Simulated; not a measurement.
The reference is MgSe in the rock salt structure (space group Fm-3m, No. 225; a = 5.472 Å).

Now apply this change: Ca takes the place of Mg on all its sites; the structure is relaxed again.

Levels (PAW): r2SCAN (500 eV, no spin-orbit coupling); HSE06 (420 eV, no spin-orbit coupling).

The geometry is relaxed with r2SCAN.

| Quantity | Result |
|---|---|
| r2SCAN lowest conduction level above the VBM at special points | X 2.52 eV; K 3.79 eV; U 3.79 eV; Γ 4.09 eV |

Question: What does HSE06 give at this geometry for the lowest conduction level above the VBM at special points?

Answer: The lowest conduction level above the VBM at special points becomes X 3.00 eV; K 4.34 eV; U 4.34 eV; Γ 4.24 eV (r2SCAN: X 2.52 eV; K 3.79 eV; U 3.79 eV; Γ 4.09 eV).

Single points use the geometry relaxed with r2SCAN. HSE06 gaps are upper bounds (no full band path). The levels and masses belong to the bands next to the band gap. No phonon test of stability was made.
